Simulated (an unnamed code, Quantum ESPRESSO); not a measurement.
A Quantum ESPRESSO input for a self-consistent single point of Bi₂Pd (I4/mmm, 3 atoms in the cell) (DFT, PBEsol, plane waves, SSSP 1.1.2 efficiency (PBE) pseudopotentials):

```fortran
&CONTROL
    calculation = 'scf'
    prefix = 'Bi2Pd'
    outdir = './work'
    pseudo_dir = './'
    tprnfor = .true.
    tstress = .true.
/
&SYSTEM
    ibrav = 0
    nat = 3
    ntyp = 2
    ecutwfc = 60
    ecutrho = 480
    occupations = 'smearing'
    smearing = 'gauss'
    degauss = 0.0073499
    input_dft = 'pbesol'
/
&ELECTRONS
    conv_thr = 1.0d-9
    mixing_beta = 0.7
/
ATOMIC_SPECIES
Bi   208.9804  Bi_pbe_v1.uspp.F.UPF
Pd   106.4200  Pd_ONCV_PBE-1.0.oncvpsp.upf
CELL_PARAMETERS {angstrom}
  -1.67640700     1.67640700     6.55723500
   1.67640700    -1.67640700     6.55723500
   1.67640700     1.67640700    -6.55723500
ATOMIC_POSITIONS {angstrom}
Bi    0.00000000    0.00000000    8.29254167
Bi    0.00000000    0.00000000    4.82192833
Pd    0.00000000    0.00000000    0.00000000
K_POINTS {automatic}
9 9 9  0 0 0
```

Question: Write the same calculation as an input for the unnamed code.

Answer: One input that does it (others would too):

Unnamed-code input:
```yaml
crystal:
  lattice:
    - [-1.67640700, 1.67640700, 6.55723500]
    - [1.67640700, -1.67640700, 6.55723500]
    - [1.67640700, 1.67640700, -6.55723500]
  atoms:
    - { symbol: Bi, position_ang: [-0.00000000, 0.00000000, 8.29254167] }
    - { symbol: Bi, position_ang: [-0.00000000, 0.00000000, 4.82192833] }
    - { symbol: Pd, position_ang: [0.00000000, 0.00000000, 0.00000000] }
basis:
  ecutwfc: 420.0 eV
kpoints:
  mp_grid:
    grid: [9, 9, 9]
hamiltonian:
  xc: pbesol
  pseudopotentials:
    paw: { folder: ./paw }
    kind: paw
scf:
  occupations:
    method: gaussian
    width: 0.1 eV
output:
  forces: true
  eigenvalues: true
  stress: true
```

Basis, cutoffs, solver keys and any potentials are the target program's own. This input uses DFT, PBEsol, plane waves, PAW files made with PBE.

The starting cell comes from a database of computed structures (which also holds hypothetical and non-ambient phases and stackings), without a prior relaxation at this level. Its lattice was rescaled by a random factor within 2.5 % of one.
